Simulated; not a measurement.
Structure of amorphous Si64 (periodic cell):

```xyz
64
Lattice="10.9533 0.0000 0.0000 0.0000 10.9533 0.0000 0.0000 0.0000 10.9533" Properties=species:S:1:pos:R:3 pbc="T T T"
Si    10.1641     0.1374     4.8822
Si     6.5784     5.3449     0.7072
Si     7.8110     8.5310    10.8480
Si     0.1883     3.8262     0.4898
Si     3.4502     3.5023    10.8667
Si     8.0592     8.8388     7.2490
Si     1.2231     4.1396     2.5444
Si     8.0725     4.9153     6.3149
Si     0.4855     9.4277     9.8064
Si     9.0406     9.7268     9.2576
Si     3.2382     5.5611     2.6020
Si     6.0449     7.8587     3.5202
Si     3.3681     6.9226     8.9360
Si     7.7415     1.8603     2.9779
Si     6.1347     0.9345     4.4935
Si     4.5745     8.9864     8.8370
Si     8.9878     4.2130    10.5688
Si     3.6416    10.6950     0.9251
Si     0.3147     0.5808     2.8316
Si     2.8619     9.2798     4.5510
Si     0.9266     4.8868     7.6735
Si     0.2564     3.3448     6.0321
Si     7.5694     2.7073     9.3675
Si     1.9189     9.8162     2.3936
Si     8.6216     6.4120     0.6385
Si     3.7073     2.0050     1.7703
Si     0.4963     6.2576     0.2577
Si     0.7177     0.6833     6.5855
Si     8.4472     5.4341     4.0002
Si     5.7276     8.6243     6.7834
Si    10.7895     7.4591     6.4937
Si     0.3841     8.4875     1.0655
Si     5.7460     4.6060     6.2759
Si     8.9005     6.6738     7.6128
Si     2.6894     3.3912     7.9971
Si     9.2597     0.6194     1.5564
Si     3.8334     0.1867     8.1797
Si     2.2157     0.1925     9.9573
Si     8.9676     0.9566    10.1092
Si     3.0492     6.9025     4.5837
Si     9.1397     9.1587     1.6948
Si     5.3907     9.0185     0.1078
Si     4.7829     3.7267     3.0374
Si    10.6149     4.6335     4.1471
Si     1.1677     5.8594     5.5170
Si    10.5187     1.7679     8.3847
Si     4.5021     4.9200     8.2267
Si     9.4027     8.9506     5.3238
Si     1.4379     8.1315     8.0799
Si     5.1935     9.7349     4.6998
Si     8.2767     1.4590     5.3124
Si     7.0721     4.0739     2.5917
Si     5.2279     6.6985     5.4141
Si     2.4223     2.2637     5.7416
Si     2.8728     5.8659     0.1139
Si     8.4101     7.7820     3.4983
Si     2.2969     9.9321     6.8098
Si    10.2428     5.6975     9.2413
Si     8.6718     2.8226     7.2243
Si     1.9736     2.1201     3.3635
Si     1.4046     2.4548     9.8368
Si     5.6209     3.9100    10.0363
Si     5.0812     7.0443     1.4219
Si     4.7397     2.7619     5.1831
```

All values below come from PBE, scalar-relativistic without spin-orbit coupling (plane waves to 420 eV, PAW).

The cell was made by melting and quenching with the CHGNet potential and then relaxed with DFT. It is the lowest in DFT energy of 2 quenches. It is a model cell: composition and starting density were chosen by hand, and all elements were melted together. No dispersion term was used. Its density started from a set value of 2.35 and ended at 2.27 g/cm³. The quench (nominally 120 K/ps over its main leg) was far faster than any real one, so the model tends to hold more defects than a real film. Values belong to this one cell and scatter from quench to quench. The volume was free in the relaxation, at fixed shape. Stress components on the final sampling reach 0.9 GPa. On a 2×2×2 Γ-centred mesh force components of up to 0.24 eV/Å stay, since the relaxation ran on one k-point at (1/4, 1/4, 1/4).

Cut-offs for bonds: Si-Si 2.66 Å.

**Question.** Give the coordination numbers, mean bond lengths and angles.

**Answer.** 
- Mean coordination of Si = 4.00 (3 with 3, 58 with 4, 3 with 5)
- Mean Si-Si bond = 2.391 Å (spread 0.054 Å, 128 counted)
- Bond angle at Si = mean 108.2°, spread 16.4°

**Question.** Which atoms depart from the most common coordination of their element?

**Answer.** Si11 has 5 (Si40 2.40 Å, Si43 2.44 Å, Si7 2.47 Å, Si55 2.53 Å, Si63 2.64 Å); Si22 has 3 (Si21 2.35 Å, Si44 2.36 Å, Si54 2.44 Å; Si28 at 2.76 Å just beyond; Si45 at 2.72 Å just beyond); Si25 has 3 (Si2 2.31 Å, Si3 2.39 Å, Si17 2.45 Å); Si37 has 3 (Si16 2.37 Å, Si57 2.39 Å, Si38 2.40 Å); Si54 has 5 (Si60 2.42 Å, Si64 2.44 Å, Si22 2.44 Å, Si28 2.47 Å, Si35 2.54 Å); Si61 has 5 (Si38 2.41 Å, Si35 2.43 Å, Si4 2.44 Å, Si46 2.44 Å, Si5 2.52 Å).
